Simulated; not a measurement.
Subject: the energy of one form of BeS over another. The value is E(A) − E(B), in meV per atom.

A: BeS (wurtzite, P6₃mc), 4 atoms in the cell; this is a structure built by hand that this text hasn't matched to a measured one, k-point mesh 12×12×6 on the run's own vectors.
```
CELL_PARAMETERS angstrom
      3.43912     0.00000     0.00000
     -1.71956     2.97837     0.00000
      0.00000     0.00000     5.66684
ATOMIC_POSITIONS crystal
  Be 0.33333 0.66667 0.99956
  S  0.66667 0.33333 0.12544
  Be 0.66667 0.33333 0.49956
  S  0.33333 0.66667 0.62544
```

B: BeS (zinc blende, F-43m), 2 atoms in the cell, k-point mesh 12×12×12 on the run's own vectors.
```yaml
crystal:
  lattice:
    - [0.00000, 2.43788, 2.43788]
    - [2.43788, 0.00000, 2.43788]
    - [2.43788, 2.43788, 0.00000]
  atoms:
    - { symbol: Be, position: [0.00000, 0.00000, 0.00000] }
    - { symbol: S, position: [0.25000, 0.25000, 0.25000] }
```

All numbers come from an electronic-structure code, plane waves with PAW, its PAW set soft_1, cutoff 420 eV. The structures are at rest with PBE; other levels are single points on them. HSE06 runs on coarser k-point meshes, mended by the PBE difference between the two meshes. Neutral cells; Fermi-Dirac smearing of at most 0.05 eV in the solids, energies taken to zero width. The lattices are those relaxed with PBE, so at other levels the solids can be strained, which adds to the spread. A dispersion term (D3(BJ), or D4 for r2SCAN) was computed beside these levels and is taken off wherever the name lacks it. Space groups of crystals are read within 0.01 Å. Static lattices, no vibrational contributions.

### Question
Estimate the value that PBE returns for this input.

### Answer
6 meV/atom for A less B, so BeS (zinc blende, F-43m) (B) lies lower.

### Question
List the value at the remaining levels and say how far they part.

### Answer
```json
[
 {"Level": "HSE06", "value (meV/atom)": "7", "less PBE": "1"}
]
```

The levels shown span only 1 meV/atom, too little to tell them apart.
